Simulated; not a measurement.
# Response to strain in TiC

The parent structure is TiC in the rock salt structure (space group Fm-3m, No. 225; a = 4.333 Å; relaxed with 0.1 eV smearing). Axes: x, y, z lie along the cube axes.

Strains are applied to the cell and any free atomic positions relax; under biaxial strain the out-of-plane vector relaxes too.

Level of theory: PBE, PAW, 420 eV (no spin-orbit coupling).

Notes on the quantities. energy relative to the base: free energy F; pressure: mean of the normal stresses, compression positive.

| change | energy relative to the base | pressure | space group | volume per atom |
|---|---|---|---|---|
| base | 0 meV/atom | 0.0 GPa | Fm-3m (No. 225) | 10.17 Å³ |
| biaxial strain +4.98 %, plane normal [001], relaxed out of plane | +76 meV/atom | -14.3 GPa | I4/mmm (No. 139) | 10.97 Å³ |
| biaxial strain +1.16 %, plane normal [111], relaxed out of plane | ___ | -4.0 GPa | R-3m (No. 166) | 10.34 Å³ |
| isotropic strain −1.19 % | +11 meV/atom | 9.7 GPa | Fm-3m (No. 225) | 9.81 Å³ |
| uniaxial strain ε_xx = −0.93 % | +1.5 meV/atom | 2.4 GPa | I4/mmm (No. 139) | 10.07 Å³ |
| uniaxial strain ε_xx = −0.67 % | ___ | ___ | I4/mmm (No. 139) | 10.10 Å³ |
| uniaxial strain ε_xx = +3.52 % | +18 meV/atom | -7.5 GPa | I4/mmm (No. 139) | 10.53 Å³ |
| uniaxial strain ε_yy = −5.97 % | ___ | 19.5 GPa | I4/mmm (No. 139) | 9.56 Å³ |
| uniaxial strain ε_yy = −0.51 % | +0.4 meV/atom | 1.3 GPa | I4/mmm (No. 139) | 10.12 Å³ |
| tensor shear ε_xy = −0.49 % | +0.5 meV/atom | 0.0 GPa | Immm (No. 71) | 10.17 Å³ |

Complete the table.


- biaxial strain +1.16 %, plane normal [111], relaxed out of plane, energy relative to the base: +4.4 meV/atom
- uniaxial strain ε_xx = −0.67 %, energy relative to the base: +0.8 meV/atom
- uniaxial strain ε_xx = −0.67 %, pressure: 1.7 GPa
- uniaxial strain ε_yy = −5.97 %, energy relative to the base: +72 meV/atom

No phonon test of stability was made. The final runs are not spin-polarised.
